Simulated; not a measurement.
## ZnO-ML (1×1) on TiS2 (1×1), started at parallel, shifted by (2/3,1/3) (TiS2 octahedral (1T); facing O atop S, held by symmetry; ZnO-ML a predicted or substrate-bound sheet, here free; layers strained to one cell)

Levels used, each named beside its values: PBE+D3(BJ) (plane waves to 420 eV, PAW); PBE (plane waves to 420 eV, PAW); r2SCAN (plane waves to 500 eV, PAW). Geometries and values that name no level are of the first. No spin–orbit coupling; the runs are not spin-polarised. Its k-point mesh 15×15×1, Fermi–Dirac width 0.05 eV. A dipole correction is on.

```
Item                                                                                                                               Value
-----------------------------------------------------------------------------------------------------------------  ---------------------
gap between facing atomic planes                                                                                                  3.15 Å
step of the vacuum level across the stack (top less bottom)                                                                     -0.41 eV
in-plane strain of ZnO-ML against the same sheet relaxed alone                                                                    +3.1 %
interaction energy of the frozen layers                                                                                     -19.6 meV/Å²
interaction energy without the D3 term at this geometry                                                                      +2.0 meV/Å²
interaction energy at r2SCAN, without a dispersion term, at this geometry                                                    -5.7 meV/Å²
spacing and interaction energy when relaxed at plain PBE (a flat surface, so the spacing is loose)                 4.0 Å and -0.9 meV/Å²
work functions of the lower and upper faces                                                                             5.78 and 5.38 eV
electron and hole barriers of ZnO-ML, by shifting the isolated sheet's edges rigidly with the potential inside it       1.38 and 0.24 eV
work function of the free TiS2 face                                                                                              5.77 eV
electron barrier by the Schottky–Mott rule, from the layers frozen as in the stack                                               2.01 eV
```

```yaml
crystal:
  lattice:
    - [3.37198, 0.00000, 0.00000]
    - [-1.68599, 2.92022, 0.00000]
    - [0.00000, 0.00000, 24.21000]
  atoms:
    - { symbol: S, position: [0.66667, 0.33333, 0.37485] }
    - { symbol: Ti, position: [0.00000, 0.00000, 0.43391] }
    - { symbol: S, position: [0.33333, 0.66667, 0.49289] }
    - { symbol: Zn, position: [0.00000, 0.00000, 0.62285] }
    - { symbol: O, position: [0.33333, 0.66667, 0.62445] }
```
